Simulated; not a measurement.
A 118-atom cell of Al vacancy + O vacancy in corundum, charge +1, off equilibrium (a step of a relaxation). Level of theory: PBE, PAW (plane waves to 420 eV). 2×2×2 Γ-centred k-points, spin-polarised from a moment of 2 μB. The relaxation began from the geometry relaxed at the charge before, with small random moves.

```
118
Lattice="9.618 0.000 0.000 -4.809 8.329 0.000 0.000 0.000 13.125" Properties=species:S:1:pos:R:3 pbc="T T T"
Al    -0.021    -0.021     4.440
Al     0.004     0.001     8.499
Al    -0.016    -0.019    11.232
Al    -0.126     2.942     0.112
Al    -0.027     2.793     4.151
Al     0.009     2.757     6.805
Al    -0.007     2.770    10.622
Al     2.504     1.326     2.562
Al     2.397     1.374     6.299
Al     2.408     1.382     8.977
Al     2.521     1.349    12.788
O     -0.750     1.365     3.388
O     -1.674     2.882     9.843
O     -0.743     1.553    12.051
O     -1.471     2.793     5.503
O      1.542     0.016     3.354
O      0.741     1.268     9.855
O      0.745     1.503     5.486
O     -0.755     4.127    11.977
O      1.673     0.115     7.673
O      1.417     2.773    12.084
O      0.750     4.048     5.460
O      3.048     0.140     1.136
O      1.673     2.661     7.671
O      3.323    -0.004     9.851
O      1.675     2.821     3.203
O      3.876     1.390     7.656
O      3.045     2.618     1.058
Al    -2.431     4.155     1.969
Al    -2.388     4.158     4.624
Al    -2.403     4.166     8.477
Al    -2.435     4.175    11.150
Al    -2.484     6.926     0.289
Al    -2.392     6.891     4.148
Al    -2.406     6.950     6.800
Al    -2.408     6.929    10.688
Al    -0.013     5.548     2.446
Al     0.011     5.537     6.313
Al     0.004     5.546     8.981
Al    -0.017     5.631    12.871
O     -3.144     5.429     3.276
O     -4.075     7.067     9.858
O     -3.150     5.668    11.991
O     -3.855     6.945     5.473
O     -0.926     4.169     3.290
O     -1.669     5.445     9.822
O     -1.653     5.654     5.467
O     -3.189     8.229    12.087
O     -0.721     4.273     7.655
O     -1.479     5.552     1.088
O     -0.959     6.985    12.029
O     -1.628     8.216     5.500
O      0.712     4.283     1.059
O     -0.733     6.816     7.656
O      0.940     4.155     9.858
O     -0.727     7.062     3.278
O      1.475     5.555     7.661
O      0.711     6.821     1.080
Al     4.841    -0.001     1.960
Al     4.830     0.001     4.642
Al     4.810    -0.009     8.478
Al     4.823    -0.009    11.140
Al     4.801     2.788     0.240
Al     4.848     2.794     4.122
Al     4.817     2.771     6.796
Al     4.817     2.780    10.666
Al     7.362     1.304     2.410
Al     7.239     1.376     6.292
Al     7.215     1.381     8.973
Al     7.152     1.381    12.866
O      4.140     1.269     3.300
O      3.125     2.884     9.867
O      4.113     1.500    11.987
O      3.345     2.768     5.454
O      6.290    -0.020     3.282
O      5.545     1.270     9.823
O      5.565     1.507     5.473
O      4.054     4.039    12.039
O      6.487     0.107     7.658
O      5.683     1.403     1.075
O      6.284     2.782    12.017
O      5.553     4.053     5.460
O      7.830     0.128     1.047
O      6.484     2.666     7.655
O      8.149     0.012     9.852
O      6.505     2.868     3.267
O      8.694     1.381     7.673
O      7.998     2.676     1.076
Al     2.377     4.142     1.911
Al     2.431     4.161     4.624
Al     2.411     4.167     8.499
Al     2.401     4.173    11.191
Al     2.394     6.948     0.286
Al     2.396     6.920     4.151
Al     2.419     6.942     6.802
Al     2.406     6.939    10.695
Al     4.755     5.675     2.452
Al     4.819     5.567     6.293
Al     4.808     5.559     8.982
Al     4.776     5.566    12.873
O      1.649     5.405     3.286
O      0.734     7.045     9.830
O      1.652     5.660    12.033
O      0.941     6.927     5.473
O      3.865     4.146     3.256
O      3.136     5.435     9.852
O      3.129     5.640     5.508
O      1.647     8.209    11.991
O      4.083     4.274     7.663
O      3.312     5.528     1.088
O      3.860     6.909    12.018
O      3.143     8.203     5.476
O      5.537     4.237     1.093
O      4.083     6.825     7.675
O      5.741     4.165     9.838
O      4.041     6.995     3.430
O      6.280     5.555     7.654
O      5.575     6.643     1.055
```

**Question.** Which atoms (counted from 1) feel the largest forces, and how much energy is released by the end of this relaxation?

**Answer.** 
```
atom     Fx     Fy     Fz  size (eV/Å)
----  -----  -----  -----  -----------
Al33   1.20  -0.10  -0.56         1.33
Al1    0.65   0.66   0.85         1.26
Al5    1.07   0.28   0.29         1.14
O21    0.52  -0.79   0.44         1.04
Al3   -0.28   0.45  -0.84         1.00
Al4   -0.23   0.61  -0.71         0.96
```
Relaxation lowers the energy by 0.48 eV.
